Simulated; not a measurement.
# Response to strain in KF

The parent structure is KF in the rock salt structure (space group Fm-3m, No. 225; a = 5.3068 Å). Axes: x, y, z lie along the cube axes.

Strains are applied to the cell and any free atomic positions relax; under biaxial strain the out-of-plane vector relaxes too.

All numbers come from PBEsol (PAW; 420 eV plane waves; no spin-orbit coupling).

Notes on the quantities. energy relative to the base: free energy F.

```csv
variant,band gap,energy relative to the base,volume per atom
base,6.15 eV,0 meV/atom,18.68 Å³
"biaxial strain −3.00 %, plane normal [001], relaxed out of plane",6.36 eV,+9.4 meV/atom,17.82 Å³
"biaxial strain −1.50 %, plane normal [001], relaxed out of plane",6.26 eV,+2.2 meV/atom,18.24 Å³
"biaxial strain −1.00 %, plane normal [001], relaxed out of plane",[?],+0.9 meV/atom,18.39 Å³
"biaxial strain −0.50 %, plane normal [001], relaxed out of plane",6.19 eV,+0.2 meV/atom,18.53 Å³
"biaxial strain +0.50 %, plane normal [001], relaxed out of plane",6.10 eV,+0.3 meV/atom,18.82 Å³
"biaxial strain +1.00 %, plane normal [001], relaxed out of plane",6.06 eV,+0.9 meV/atom,18.97 Å³
"biaxial strain +2.00 %, plane normal [001], relaxed out of plane",[?],+3.4 meV/atom,19.28 Å³
"biaxial strain +2.50 %, plane normal [001], relaxed out of plane",5.92 eV,+5.1 meV/atom,19.43 Å³
"biaxial strain +3.00 %, plane normal [001], relaxed out of plane",5.87 eV,+7.2 meV/atom,19.58 Å³
```

### Question
What belongs in the blanks?

### Answer

- biaxial strain −1.00 %, plane normal [001], relaxed out of plane, band gap: 6.22 eV
- biaxial strain +2.00 %, plane normal [001], relaxed out of plane, band gap: 5.96 eV

No phonon test of stability was made.
